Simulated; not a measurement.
The reference is ZrC in the rock salt structure (space group Fm-3m, No. 225; relaxed with 0.1 eV smearing).

```
CELL_PARAMETERS angstrom
      0.00000     2.33454     2.33454
      2.33454     0.00000     2.33454
      2.33454     2.33454     0.00000
ATOMIC_POSITIONS crystal
  Zr 0.00000 0.00000 0.00000
  C  0.50000 0.50000 0.50000
```

Cartesian axes are those of the cell as printed.

Calculations: PBEsol (PAW; 420 eV plane waves; scalar-relativistic without spin-orbit coupling).

Strains are applied to the cell with its other strains held at zero, and any free atomic positions relax.

One change was made to it. Results:

The energy increases by 4.7 meV/atom.

What was done to the base?
(A) uniaxial strain ε_zz = −1.50 %
(B) uniaxial strain ε_zz = −3.00 %
(C) uniaxial strain ε_zz = −0.50 %

A, uniaxial strain ε_zz = −1.50 %. For comparison, the energy relative to the base in the other runs: uniaxial strain ε_zz = −3.00 % gives +20 meV/atom; uniaxial strain ε_zz = −0.50 % gives +0.5 meV/atom.

No phonon test of stability was made. The final runs are not spin-polarised.
